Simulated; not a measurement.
Step 1 of the relaxation of Pd on the Cu site in fcc Cu, charge 0: positions (Å) and forces (eV/Å). The numbers are results of PBE, PAW (plane waves to 420 eV), not measurements. 6×6×6 shifted k-points, no spin polarisation. The relaxation began from host sites. No random moves were made, so the site's symmetry is held.

```
32
Lattice="7.2600 0.0000 0.0000 0.0000 7.2600 0.0000 0.0000 0.0000 7.2600" Properties=species:S:1:pos:R:3:forces:R:3 pbc="T T T"
Pd     0.0000     0.0000     0.0000    0.0000    0.0000    0.0000
Cu     0.0000     1.8150     1.8150    0.0000    0.2601    0.2601
Cu     1.8150     0.0000     1.8150    0.2601    0.0000    0.2601
Cu     1.8150     1.8150     0.0000    0.2601    0.2601    0.0000
Cu     0.0000     0.0000     3.6300    0.0000    0.0000    0.0000
Cu     0.0000     1.8150     5.4450    0.0000    0.2601   -0.2601
Cu     1.8150     0.0000     5.4450    0.2601    0.0000   -0.2601
Cu     1.8150     1.8150     3.6300    0.0012    0.0012    0.0000
Cu     0.0000     3.6300     0.0000    0.0000    0.0000    0.0000
Cu     0.0000     5.4450     1.8150    0.0000   -0.2601    0.2601
Cu     1.8150     3.6300     1.8150    0.0012    0.0000    0.0012
Cu     1.8150     5.4450     0.0000    0.2601   -0.2601    0.0000
Cu     0.0000     3.6300     3.6300    0.0000    0.0000    0.0000
Cu     0.0000     5.4450     5.4450    0.0000   -0.2601   -0.2601
Cu     1.8150     3.6300     5.4450    0.0012    0.0000   -0.0012
Cu     1.8150     5.4450     3.6300    0.0012   -0.0012    0.0000
Cu     3.6300     0.0000     0.0000    0.0000    0.0000    0.0000
Cu     3.6300     1.8150     1.8150    0.0000    0.0012    0.0012
Cu     5.4450     0.0000     1.8150   -0.2601    0.0000    0.2601
Cu     5.4450     1.8150     0.0000   -0.2601    0.2601    0.0000
Cu     3.6300     0.0000     3.6300    0.0000    0.0000    0.0000
Cu     3.6300     1.8150     5.4450    0.0000    0.0012   -0.0012
Cu     5.4450     0.0000     5.4450   -0.2601    0.0000   -0.2601
Cu     5.4450     1.8150     3.6300   -0.0012    0.0012    0.0000
Cu     3.6300     3.6300     0.0000    0.0000    0.0000    0.0000
Cu     3.6300     5.4450     1.8150    0.0000   -0.0012    0.0012
Cu     5.4450     3.6300     1.8150   -0.0012    0.0000    0.0012
Cu     5.4450     5.4450     0.0000   -0.2601   -0.2601    0.0000
Cu     3.6300     3.6300     3.6300    0.0000    0.0000    0.0000
Cu     3.6300     5.4450     5.4450    0.0000   -0.0012   -0.0012
Cu     5.4450     3.6300     5.4450   -0.0012    0.0000   -0.0012
Cu     5.4450     5.4450     3.6300   -0.0012   -0.0012    0.0000
```

The cell's energy here lies 0.079 eV above the relaxed end, reached after 4 steps.
